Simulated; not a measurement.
A periodic model of molten Si₃₀N₄₄Hf₃: The frame is taken from the liquid, at a set temperature of 3300 K (mean kinetic temperature of the stretch 3250 K), run with the CHGNet potential and a short-range wall. N atoms were pushed apart under 1.9 Å during the dynamics, to hinder bonds among them. The volume is set by the preparation, not predicted. It is a model cell: composition and starting density were chosen by hand, and all elements were melted together. Levels lie close to the Fermi energy in this frame, and no moments were tried. The stretch lasted under a few ps.

```yaml
crystal:
  lattice:
    - [9.54683, 0.00000, 0.00000]
    - [0.00000, 9.54683, 0.00000]
    - [0.00000, 0.00000, 9.54683]
  atoms:
    - { symbol: Si, position: [0.34627, 0.72542, 0.85268] }
    - { symbol: Si, position: [0.68276, 0.95947, 0.57715] }
    - { symbol: Si, position: [0.93843, 0.50465, 0.17142] }
    - { symbol: Si, position: [0.96488, 0.78190, 0.60320] }
    - { symbol: Si, position: [0.04385, 0.68886, 0.32132] }
    - { symbol: Si, position: [0.62626, 0.12026, 0.23004] }
    - { symbol: Si, position: [0.67634, 0.48997, 0.65607] }
    - { symbol: Si, position: [0.43159, 0.30961, 0.92750] }
    - { symbol: Si, position: [0.23866, 0.38721, 0.36105] }
    - { symbol: Si, position: [0.22638, 0.85335, 0.58861] }
    - { symbol: Si, position: [0.99977, 0.00669, 0.82431] }
    - { symbol: Si, position: [0.67742, 0.41609, 0.36787] }
    - { symbol: Si, position: [0.29424, 0.08104, 0.34363] }
    - { symbol: Si, position: [0.06331, 0.09560, 0.10331] }
    - { symbol: Si, position: [0.31746, 0.00514, 0.93962] }
    - { symbol: Si, position: [0.15277, 0.45753, 0.95352] }
    - { symbol: Si, position: [0.58224, 0.90528, 0.08662] }
    - { symbol: Si, position: [0.67981, 0.01174, 0.89257] }
    - { symbol: Si, position: [0.45139, 0.43881, 0.15131] }
    - { symbol: Si, position: [0.48624, 0.24465, 0.41459] }
    - { symbol: Si, position: [0.70620, 0.47803, 0.08718] }
    - { symbol: Si, position: [0.45033, 0.17084, 0.67955] }
    - { symbol: Si, position: [0.19107, 0.67095, 0.12335] }
    - { symbol: Si, position: [0.14477, 0.52984, 0.66058] }
    - { symbol: Si, position: [0.79495, 0.23582, 0.65287] }
    - { symbol: Si, position: [0.80275, 0.72655, 0.87441] }
    - { symbol: Si, position: [0.85596, 0.33204, 0.88282] }
    - { symbol: Si, position: [0.96595, 0.23602, 0.40782] }
    - { symbol: Si, position: [0.57470, 0.82757, 0.75902] }
    - { symbol: Si, position: [0.42556, 0.48701, 0.63780] }
    - { symbol: N, position: [0.81946, 0.96817, 0.48638] }
    - { symbol: N, position: [0.93557, 0.81474, 0.80011] }
    - { symbol: N, position: [0.17097, 0.98229, 0.26603] }
    - { symbol: N, position: [0.57105, 0.58143, 0.22606] }
    - { symbol: N, position: [0.39800, 0.13737, 0.85787] }
    - { symbol: N, position: [0.81199, 0.59415, 0.98886] }
    - { symbol: N, position: [0.44132, 0.14295, 0.27522] }
    - { symbol: N, position: [0.10897, 0.51856, 0.28713] }
    - { symbol: N, position: [0.61875, 0.93750, 0.27058] }
    - { symbol: N, position: [0.97464, 0.15219, 0.25559] }
    - { symbol: N, position: [0.13084, 0.98575, 0.97619] }
    - { symbol: N, position: [0.14986, 0.24033, 0.38581] }
    - { symbol: N, position: [0.82795, 0.41189, 0.72582] }
    - { symbol: N, position: [0.85004, 0.31376, 0.49207] }
    - { symbol: N, position: [0.32297, 0.08966, 0.53773] }
    - { symbol: N, position: [0.98733, 0.55867, 0.60358] }
    - { symbol: N, position: [0.07292, 0.96198, 0.63584] }
    - { symbol: N, position: [0.61262, 0.01406, 0.73057] }
    - { symbol: N, position: [0.40731, 0.84440, 0.01349] }
    - { symbol: N, position: [0.31793, 0.41191, 0.03814] }
    - { symbol: N, position: [0.99021, 0.41864, 0.01984] }
    - { symbol: N, position: [0.67162, 0.83207, 0.96588] }
    - { symbol: N, position: [0.18259, 0.64100, 0.94003] }
    - { symbol: N, position: [0.17292, 0.83199, 0.32707] }
    - { symbol: N, position: [0.26748, 0.41182, 0.56595] }
    - { symbol: N, position: [0.48947, 0.33945, 0.76062] }
    - { symbol: N, position: [0.57180, 0.16310, 0.56405] }
    - { symbol: N, position: [0.93013, 0.01988, 0.00452] }
    - { symbol: N, position: [0.18291, 0.40237, 0.77472] }
    - { symbol: N, position: [0.79761, 0.43985, 0.25370] }
    - { symbol: N, position: [0.94323, 0.17554, 0.75323] }
    - { symbol: N, position: [0.33599, 0.87752, 0.78004] }
    - { symbol: N, position: [0.97843, 0.70075, 0.13495] }
    - { symbol: N, position: [0.87674, 0.70292, 0.40422] }
    - { symbol: N, position: [0.68235, 0.64898, 0.74709] }
    - { symbol: N, position: [0.44247, 0.61761, 0.74096] }
    - { symbol: N, position: [0.57304, 0.41532, 0.01422] }
    - { symbol: N, position: [0.40614, 0.40618, 0.31783] }
    - { symbol: N, position: [0.55578, 0.81018, 0.58037] }
    - { symbol: N, position: [0.57729, 0.46284, 0.52686] }
    - { symbol: N, position: [0.15985, 0.69604, 0.54661] }
    - { symbol: N, position: [0.74030, 0.20208, 0.84171] }
    - { symbol: N, position: [0.66322, 0.26255, 0.30802] }
    - { symbol: N, position: [0.60391, 0.07905, 0.05937] }
    - { symbol: Hf, position: [0.62032, 0.74265, 0.38024] }
    - { symbol: Hf, position: [0.16313, 0.22692, 0.67036] }
    - { symbol: Hf, position: [0.88338, 0.93127, 0.26877] }
```

Level of theory: PBE, scalar-relativistic without spin-orbit coupling (plane waves to 420 eV, PAW). Sampling: the zone centre alone; Fermi-Dirac width 0.1 eV; no spin polarisation. One k-point is coarse where levels lie close to the Fermi energy, as here: forces can move by some tenths of an eV/Å on a denser mesh.

Q: What static pressure (without the ions' kinetic part) does the frame have on this sampling and cutoff?

A: 4.03 GPa

Q: Give the DFT forces beside those of the CHGNet potential, and the mean absolute difference of the components.

A: 
| atom | Fx | Fy | Fz | Fx CHGNet | Fy CHGNet | Fz CHGNet |
|---|---|---|---|---|---|---|
| Si1 | -0.99 | -4.09 | 3.09 | -0.29 | -3.05 | 2.82 |
| Si2 | -4.13 | 0.62 | -1.35 | -4.77 | 0.38 | 0.29 |
| Si3 | 2.74 | 2.74 | -0.82 | 1.24 | 2.28 | -0.77 |
| Si4 | 0.23 | -1.16 | 0.42 | 1.09 | -1.33 | 0.29 |
| Si5 | -0.88 | 1.19 | 1.60 | -1.05 | 1.04 | 0.41 |
| Si6 | -2.65 | -2.38 | -1.42 | -2.44 | -1.67 | -1.13 |
| Si7 | 5.96 | 2.97 | 8.27 | 4.01 | 2.01 | 5.58 |
| Si8 | 1.79 | 1.51 | -0.78 | 1.40 | 0.90 | -0.67 |
| Si9 | -2.34 | 3.64 | 2.91 | -1.68 | 2.18 | 1.92 |
| Si10 | 0.54 | 4.14 | 1.71 | 0.76 | 3.51 | 2.49 |
| Si11 | -0.19 | -2.80 | 0.58 | -0.31 | -2.18 | -0.29 |
| Si12 | 0.19 | 2.95 | 2.51 | -1.16 | 2.82 | 3.19 |
| Si13 | -2.19 | 0.85 | 3.00 | -0.79 | 1.50 | 2.76 |
| Si14 | -0.84 | -0.29 | 1.38 | -0.66 | -0.08 | 2.01 |
| Si15 | -1.35 | -5.36 | -0.48 | -0.71 | -4.52 | -0.66 |
| Si16 | 1.59 | -0.07 | -1.50 | 1.56 | 0.35 | -1.29 |
| Si17 | -5.93 | -0.92 | 4.02 | -4.31 | -0.05 | 2.94 |
| Si18 | 4.18 | 7.85 | 3.49 | 2.15 | 4.80 | 2.78 |
| Si19 | 1.40 | 3.93 | 0.75 | 1.70 | 2.86 | 0.71 |
| Si20 | 1.43 | -0.13 | -0.30 | 1.69 | 0.06 | -0.74 |
| Si21 | 2.10 | 5.86 | 1.17 | 2.03 | 4.67 | 1.93 |
| Si22 | -1.44 | -0.74 | 2.26 | -2.04 | -0.83 | 2.65 |
| Si23 | -0.77 | 1.94 | -0.91 | -1.68 | 1.10 | -0.51 |
| Si24 | 1.47 | 1.19 | -2.38 | 1.34 | 0.27 | -1.67 |
| Si25 | 0.70 | 0.50 | 0.45 | 0.45 | 0.71 | 0.71 |
| Si26 | -1.46 | -3.21 | 0.36 | -1.27 | -1.76 | 0.52 |
| Si27 | 1.52 | 0.36 | 1.21 | 1.46 | 0.23 | 1.00 |
| Si28 | 4.02 | -2.23 | -3.71 | 3.26 | -1.55 | -2.23 |
| Si29 | -3.26 | -4.75 | -2.01 | -2.04 | -2.27 | -0.33 |
| Si30 | -2.00 | -4.23 | 0.86 | -0.24 | -3.44 | -0.26 |
| N31 | 2.40 | 0.12 | -1.80 | 2.86 | -0.16 | -2.85 |
| N32 | -0.61 | 1.60 | -1.94 | -0.29 | 0.89 | -1.78 |
| N33 | -0.81 | -3.20 | -0.37 | -0.94 | -4.09 | -0.04 |
| N34 | 0.70 | -0.69 | 0.18 | 0.80 | -0.90 | 0.03 |
| N35 | -1.34 | 1.37 | 1.00 | -1.40 | 1.21 | 0.78 |
| N36 | -1.96 | -3.56 | 2.66 | -1.13 | -2.66 | 2.30 |
| N37 | -0.88 | -1.70 | -0.45 | -0.96 | -1.03 | -0.15 |
| N38 | 0.60 | -1.04 | -0.49 | 0.75 | -0.82 | -0.80 |
| N39 | 1.92 | -3.15 | -0.30 | 1.88 | -2.40 | -0.27 |
| N40 | -4.28 | -2.01 | -1.71 | -3.04 | -2.64 | -2.38 |
| N41 | 6.45 | 0.85 | -3.43 | 3.38 | 1.06 | -1.88 |
| N42 | 1.21 | -0.56 | 1.29 | 0.98 | -0.27 | 1.47 |
| N43 | -2.42 | 0.84 | -1.34 | -1.68 | 0.86 | -0.59 |
| N44 | -3.11 | 0.61 | 2.01 | -2.89 | 0.86 | 1.75 |
| N45 | 0.01 | 0.82 | 1.14 | -0.36 | 0.48 | 1.01 |
| N46 | -2.61 | 1.47 | 0.97 | -3.08 | 2.27 | 0.33 |
| N47 | 1.43 | -1.13 | 0.06 | 0.19 | -1.25 | 0.37 |
| N48 | -0.14 | -3.95 | 2.86 | -0.11 | -3.32 | 2.09 |
| N49 | 0.74 | 1.29 | 1.39 | -0.01 | 1.00 | 1.06 |
| N50 | -1.44 | -2.15 | -1.70 | -1.66 | -1.37 | -1.49 |
| N51 | 0.78 | -3.09 | -1.44 | 0.46 | -2.89 | -1.32 |
| N52 | 3.62 | -0.50 | -5.50 | 3.15 | -0.57 | -4.70 |
| N53 | 1.94 | 0.39 | -0.46 | 1.66 | 0.02 | -0.14 |
| N54 | 0.30 | 1.65 | -0.68 | -0.04 | 2.77 | -1.32 |
| N55 | 0.96 | 1.84 | -4.19 | 0.89 | 1.44 | -3.45 |
| N56 | -0.90 | 2.45 | -3.85 | -0.98 | 2.00 | -2.50 |
| N57 | 4.62 | 1.39 | -4.70 | 4.53 | 0.61 | -4.59 |
| N58 | -5.19 | 0.75 | 1.03 | -2.30 | 0.22 | 0.36 |
| N59 | -1.50 | 0.37 | 7.09 | -0.97 | 1.29 | 6.41 |
| N60 | 5.13 | 2.76 | -5.75 | 4.65 | 2.81 | -5.43 |
| N61 | 4.86 | -0.10 | -0.59 | 3.24 | -0.30 | -0.53 |
| N62 | -0.87 | 2.42 | -3.50 | -0.89 | 2.53 | -3.71 |
| N63 | 2.31 | -0.31 | 3.42 | 2.50 | -0.57 | 3.44 |
| N64 | -0.43 | 2.50 | 0.77 | 0.26 | 2.41 | 0.49 |
| N65 | 2.27 | 2.43 | 1.01 | 1.26 | 1.91 | 0.61 |
| N66 | -3.28 | 2.84 | 2.34 | -2.42 | 2.25 | 2.51 |
| N67 | -4.83 | -4.63 | -0.94 | -3.82 | -3.76 | -0.83 |
| N68 | -0.64 | -1.95 | 1.53 | -0.62 | -1.43 | 1.16 |
| N69 | 1.86 | 1.61 | -3.81 | 1.94 | 1.78 | -3.79 |
| N70 | -1.08 | 0.18 | -4.41 | -1.39 | 0.29 | -3.36 |
| N71 | -0.42 | -1.26 | 0.90 | -0.37 | -0.69 | 0.44 |
| N72 | -3.50 | -2.23 | 1.83 | -1.70 | -1.95 | 0.72 |
| N73 | -3.30 | -2.22 | 1.60 | -2.46 | -3.50 | 0.91 |
| N74 | 0.38 | 0.01 | -3.52 | 1.02 | -0.09 | -2.72 |
| Hf75 | 1.58 | -0.15 | 0.16 | 0.74 | -0.40 | -0.11 |
| Hf76 | -0.62 | -3.01 | -3.21 | -0.43 | -2.97 | -2.81 |
| Hf77 | 0.67 | 0.13 | 0.45 | 0.15 | 0.12 | 0.86 |
(forces in eV/Å)
Mean absolute difference 0.576 eV/Å against an r.m.s. DFT component of 2.52 eV/Å.
